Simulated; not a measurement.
Functionals compared on the (000-1) surface of wurtzite ZnO, O-terminated, 2x2 with 2 Cl on 4 top atoms (bottom of the slab: 2 H on 4 bottom sites), in the program (plane waves, PAW). The structure was relaxed with PBE; the other rows are single points on it. Cutoff 420 eV (500 eV for r2SCAN).

Model: 44-atom slab, 14.5 Å thick at the start with caps and adatoms, 4x4x1 mesh, Fermi-Dirac 0.025 eV, dipole correction, 8 atoms held, the rest relaxed; no symmetry held; no spin, no spin-orbit, no U. It is one candidate, not shown to be the stable structure of the face. These notes are the PBE run's.

```csv
functional,gap of the slab on its k-mesh (eV),highest filled level below the top vacuum level (eV),rough cost of the single point
PBE,0.32,5.30,–
r2SCAN,?,?,roughly 7 core-minutes
```

Fill in the missing entries.


- r2SCAN, gap of the slab on its k-mesh (eV): 0.52
- r2SCAN, highest filled level below the top vacuum level (eV): 5.45

The program is a quantum-chemistry and plane-wave code.
